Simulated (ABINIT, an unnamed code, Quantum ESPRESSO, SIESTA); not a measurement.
**Code comparison for NbFeB (P-6m2, 3 atoms in the cell)**

Self-consistent single point.

```yaml
crystal:
  lattice:
    - [3.68503, 0.00000, 0.00000]
    - [-1.84251, 3.19133, 0.00000]
    - [0.00000, 0.00000, 2.95804]
  atoms:
    - { symbol: Nb, position: [0.00000, 0.00000, 0.00000] }
    - { symbol: Fe, position: [0.33333, 0.66667, 0.50000] }
    - { symbol: B, position: [0.66667, 0.33333, 0.50000] }
```

All programs got the same cell, k-point mesh and kind of occupations (in the unnamed code's words: kpoints.mp_grid.grid = 14 14 15; scf.occupations.method = fermi_dirac; scf.occupations.width = 0.01 Ry); potentials, basis and cutoffs are each program's usual ones.

| code | model | pressure (GPa) | k-points | cutoff |
|---|---|---|---|---|
| ABINIT | PBEsol, PAW (JTH v2.0 PBE PAW, files made for PBE) | -9.33 | 192 | 30 Ha |
| SIESTA | GGA PBEsol, numerical atomic orbitals TZP, PseudoDojo PBEsol standard norm-conserving potentials (rewritten from UPF to PSML) | -9.77 | 1484 | grid 300 Ry |
| Quantum ESPRESSO | PBEsol, GBRV 1.5 ultrasoft (PBESOL) pseudopotentials | -9.41 | 192 | 50 Ry |
| unnamed code | PBEsol, PAW files made with PBE | -9.12 | 192 | default |

The spread over the programs that give each value: pressure within 0.65 GPa.

The starting cell comes from a database of computed structures (which also holds hypothetical and non-ambient phases and stackings), without a prior relaxation at this level. On the unnamed code's run: Spin polarisation is off. In the base run, with a pressure of about -9 GPa the cell is away from its equilibrium volume at this level.

Q: Why do the programs differ, and what cannot be compared?

A: Differences of this kind can come from the potentials, where these differ, and from what each basis and cutoff leave unconverged. The zero of total energies and Fermi levels follows the potentials and each program's conventions, so they are not compared here. SIESTA uses small atom-centred bases, whose incompleteness enters pressures, forces and empty levels differently from a plane-wave cutoff. The unnamed code's pressure is given at a fixed set of plane waves, as the other plane-wave codes print theirs; with its correction for the finite basis it is -9.03 GPa. The programs reduce the same mesh by symmetry to different extents, which changes the work and not the result.

Left out of this page: GPAW and FLEUR (not drawn, or without a comparable value).

The unnamed code is a first-principles code.

Keys are those of the unnamed code.
